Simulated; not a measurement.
HfC: biaxial strain +0.42 %, plane normal [111], relaxed out of plane

Base system: HfC in the rock salt structure (space group Fm-3m, No. 225; a = 4.651 Å; relaxed with 0.1 eV smearing). Axes: x, y, z lie along the cube axes.

Modification: biaxial strain +0.42 %, plane normal [111], relaxed out of plane (Cartesian); in-plane vectors clamped, the third vector and the atoms free.

All numbers come from PBE/PAW, no spin-orbit coupling. k-mesh 21×21×21 (Γ-centred); smearing 0.1 eV (Fermi–Dirac).

```csv
quantity,base,changed,shift
space group,Fm-3m (No. 225),R-3m (No. 166),–
energy relative to the base (free energy F),0 meV/atom,+0.7 meV/atom,+0.7 meV/atom
"pressure (mean of the normal stresses, compression positive)",0.0 GPa,-1.4 GPa,-1.4 GPa
band gap,zero,zero,–
out-of-plane strain,–,-0.22 %,–
mean in-plane stress (compression positive),–,-2.1 GPa,–
```

Final structure (turned so that z lies along the plane normal):

```xyz
2
Lattice="3.3028 0.0000 0.0000 1.6514 2.8603 0.0000 1.6514 -0.9534 2.6797" Properties=species:S:1:pos:R:3 pbc="T T T"
Hf     0.0000     0.0000     0.0000
C      1.6514     0.9534     1.3398
```

No phonon test of stability was made. The final runs are not spin-polarised.
